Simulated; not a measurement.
A periodic model of amorphous Ta₁₆O₄₂Ge:

```yaml
crystal:
  lattice:
    - [9.62795, 0.00000, 0.00000]
    - [0.00000, 9.62795, 0.00000]
    - [0.00000, 0.00000, 9.62795]
  atoms:
    - { symbol: Ta, position: [0.27085, 0.55070, 0.66297] }
    - { symbol: Ta, position: [0.42871, 0.71442, 0.91436] }
    - { symbol: Ta, position: [0.06830, 0.35412, 0.26058] }
    - { symbol: Ta, position: [0.79175, 0.09045, 0.07899] }
    - { symbol: Ta, position: [0.92864, 0.34993, 0.61741] }
    - { symbol: Ta, position: [0.36937, 0.60929, 0.29412] }
    - { symbol: Ta, position: [0.43188, 0.08840, 0.95466] }
    - { symbol: Ta, position: [0.73364, 0.85332, 0.40884] }
    - { symbol: Ta, position: [0.79263, 0.80440, 0.82552] }
    - { symbol: Ta, position: [0.58270, 0.17553, 0.58777] }
    - { symbol: Ta, position: [0.07145, 0.86916, 0.56868] }
    - { symbol: Ta, position: [0.31359, 0.00599, 0.35181] }
    - { symbol: Ta, position: [0.14232, 0.28090, 0.84785] }
    - { symbol: Ta, position: [0.11931, 0.08339, 0.12325] }
    - { symbol: Ta, position: [0.85145, 0.46162, 0.98801] }
    - { symbol: Ta, position: [0.61170, 0.57037, 0.58319] }
    - { symbol: O, position: [0.12960, 0.95316, 0.27297] }
    - { symbol: O, position: [0.63741, 0.67312, 0.40608] }
    - { symbol: O, position: [0.12211, 0.30521, 0.05423] }
    - { symbol: O, position: [0.50211, 0.13285, 0.75936] }
    - { symbol: O, position: [0.97388, 0.98651, 0.04259] }
    - { symbol: O, position: [0.97825, 0.41088, 0.83067] }
    - { symbol: O, position: [0.44183, 0.28022, 0.01621] }
    - { symbol: O, position: [0.48582, 0.45676, 0.25745] }
    - { symbol: O, position: [0.48826, 0.59607, 0.74052] }
    - { symbol: O, position: [0.39783, 0.57207, 0.49779] }
    - { symbol: O, position: [0.87203, 0.65112, 0.92518] }
    - { symbol: O, position: [0.70647, 0.75520, 0.65088] }
    - { symbol: O, position: [0.19729, 0.52109, 0.28323] }
    - { symbol: O, position: [0.67058, 0.99851, 0.51599] }
    - { symbol: O, position: [0.95499, 0.35378, 0.42237] }
    - { symbol: O, position: [0.20123, 0.21556, 0.30166] }
    - { symbol: O, position: [0.92999, 0.47637, 0.16065] }
    - { symbol: O, position: [0.38132, 0.89619, 0.88567] }
    - { symbol: O, position: [0.10791, 0.46751, 0.60342] }
    - { symbol: O, position: [0.92450, 0.82451, 0.44534] }
    - { symbol: O, position: [0.81759, 0.25388, 0.97245] }
    - { symbol: O, position: [0.67851, 0.22703, 0.20772] }
    - { symbol: O, position: [0.05088, 0.20142, 0.69249] }
    - { symbol: O, position: [0.75077, 0.93455, 0.23819] }
    - { symbol: O, position: [0.77541, 0.98226, 0.89219] }
    - { symbol: O, position: [0.20487, 0.00674, 0.52703] }
    - { symbol: O, position: [0.33496, 0.04340, 0.14348] }
    - { symbol: O, position: [0.37901, 0.82013, 0.34623] }
    - { symbol: O, position: [0.38914, 0.67033, 0.10208] }
    - { symbol: O, position: [0.18684, 0.72090, 0.57587] }
    - { symbol: O, position: [0.65741, 0.47499, 0.02473] }
    - { symbol: O, position: [0.21070, 0.10566, 0.91868] }
    - { symbol: O, position: [0.59087, 0.04081, 0.04143] }
    - { symbol: O, position: [0.44921, 0.12287, 0.44329] }
    - { symbol: O, position: [0.97665, 0.86354, 0.73414] }
    - { symbol: O, position: [0.62056, 0.74910, 0.91923] }
    - { symbol: O, position: [0.56240, 0.37216, 0.56269] }
    - { symbol: O, position: [0.25047, 0.64210, 0.83544] }
    - { symbol: O, position: [0.77792, 0.22007, 0.62074] }
    - { symbol: O, position: [0.29437, 0.37040, 0.77141] }
    - { symbol: O, position: [0.95175, 0.17990, 0.20665] }
    - { symbol: O, position: [0.78982, 0.49743, 0.63350] }
    - { symbol: Ge, position: [0.56889, 0.34886, 0.13175] }
```

Methods: PBE, scalar-relativistic without spin-orbit coupling; r2SCAN, scalar-relativistic without spin-orbit coupling; HSE06, scalar-relativistic without spin-orbit coupling. Neutral PBE cell: relaxed on the zone centre alone, with pressure and energy then taken on a 2×2×2 Γ-centred mesh; Fermi-Dirac width 0.02 eV; no spin polarisation. Exact exchange is cut at the faces of this 10 Å cell, which leaves hybrid gaps a finite-size error.

The cell was made by melting and quenching with the CHGNet potential and then relaxed with DFT. O atoms were pushed apart under 1.9 Å during the dynamics, to hinder bonds among them. The hot cell started wider than the set density and was brought back towards it in steps. It is the lowest in DFT energy of 2 quenches. It is a model cell: composition and starting density were chosen by hand, and all elements were melted together. No dispersion term was used. Its density started from a set value of 7.23 and ended at 6.77 g/cm³. The quench (nominally 360 K/ps over its main leg) was far faster than any real one, so the model tends to hold more defects than a real film. Values belong to this one cell and scatter from quench to quench. The volume was free in the relaxation, at fixed shape.

### Question
Give the pressure and the spacing of the highest filled and lowest empty levels.

### Answer

```yaml
Pressure on a 2×2×2 Γ-centred mesh: 0.06 GPa
Largest force and stress component on that mesh (the relaxation ran on the zone centre alone): 0.13 eV/Å and 2.3 GPa
Level gap on a 2×2×2 Γ-centred mesh (PBE): 2.98 eV
Level gap at the zone centre (PBE): 3.00 eV
Level gap at the zone centre (r2SCAN): 3.36 eV
Level gap at the zone centre (HSE06): 4.42 eV
Distance between the nearest levels spread over more than a fifth of the atoms or a third of the atoms of their main element (six at least) (PBE, zone centre): 3.43 eV
```

### Question
At PBE and the zone centre, how localised are the states just below and above the Fermi level (participation number: the atoms over which a state spreads)?

### Answer
The highest filled state is spread over 5.5 atoms' worth, largest on O41, with weights by element (charge in smoothed Voronoi cells) O 0.93, Ta 0.07, Ge 0.00. The lowest empty state is spread over 12.8 atoms' worth, largest on Ta3, with weights by element (charge in smoothed Voronoi cells) Ta 0.66, O 0.33, Ge 0.01.

At PBE the levels at the filled edge of the gap are localised (band-tail or defect states), and the nearest spread-out levels lie 3.4 eV apart at the zone centre.

Neighbours within Ta-Ta 3.12 Å, Ta-O 2.62 Å, Ta-Ge 2.88 Å, O-O 1.58 Å, O-Ge 2.23 Å, Ge-Ge 2.81 Å count as bonded. Two cations that share two anions don't count as bonded, nor two that share one unless they lie closer than Ta-Ta 3.04 Å, Ta-Ge 2.80 Å, Ge-Ge 2.57 Å.

Added carriers, by the program with PBE, scalar-relativistic without spin-orbit coupling on the zone centre alone. Charged cells keep the cell fixed and stand in a uniform background, with no image correction, at a width of 0.01 eV; where the count is odd the moment is locked at 1 μB, unless the neutral cell bore moments. Each starts from the undistorted neutral geometry alone. PBE's self-interaction favours spread-out carriers, so it can miss traps that a hybrid finds.

### Question
What happens at PBE when the cell takes an extra electron and the atoms relax?

### Answer
Relaxation lowers the charged cell by 0.08 eV. The largest moves are O46 0.13 Å, O54 0.13 Å, O51 0.09 Å, Ta11 0.09 Å. The level that holds the added charge spreads over 13.3 atoms' worth, most on Ta6 (weight 0.18), about as widely as the neutral cell's lowest empty state: relaxation doesn't localise this carrier further. No bond crosses its cut-off with a change of over 0.15 Å (metal-metal contacts aside). Made neutral again at that geometry, the cell lies +0.10 eV from the neutral start.

### Question
What happens at PBE when the cell takes a hole and the atoms relax?

### Answer
Relaxation lowers the charged cell by 0.43 eV. The largest moves are O51 0.23 Å, O46 0.21 Å, O41 0.17 Å, Ta11 0.15 Å. The level that was emptied spreads over 3.9 atoms' worth, most on O41 (weight 0.45): a localised (trapped) carrier, which neighbours of that atom can share. No bond crosses its cut-off with a change of over 0.15 Å (metal-metal contacts aside). Made neutral again at that geometry, the cell lies +0.72 eV from the neutral start.
